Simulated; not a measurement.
CO on the (101) surface of alpha cristobalite (a metastable polymorph) (every outer O closed by H; a constructed slab, bottom: O), one in a cell of 44 Å², energies for each. Energies are against CO(g), without zero-point or thermal terms; each row is named by its start (#2, #3: further inequivalent places of a kind).

Host crystal: alpha cristobalite, with a band gap (PBE, scalar-relativistic without spin-orbit coupling).

All values below come from PBE with D3(BJ) dispersion (plane waves to 420 eV, PAW).

Set-up: 32 atoms, 9.2 Å thick at the start with caps and adatoms under the adsorbate (thin: gaps and levels are the slab's own); mesh 4x3x1; 0.01 eV smearing; dipole correction on; 15 atoms held, the rest relaxed; each run with such symmetry as its start has; no spin, no spin-orbit, no U.

A negative adsorption energy means that the adsorbate is more stable on the surface than in its reference. Starts that drift may end in the same place. Heights count from the host atoms within 0.3 Å of the top one.

| starting site | E_ads (eV) | height (Å) | nearest host atom (Å) | bonded to | change of the vacuum step (eV) | lateral drift (Å) |
|---|---|---|---|---|---|---|
| top H | -0.28 | 1.34 | H 2.06 | none within bonding distance | -0.36 | 1.6 |
| top H #2 | -0.28 | 1.32 | H 2.05 | none within bonding distance | -0.36 | 2.3 |
| top O | -0.28 | 1.32 | H 2.05 | none within bonding distance | -0.36 | 2.6 |
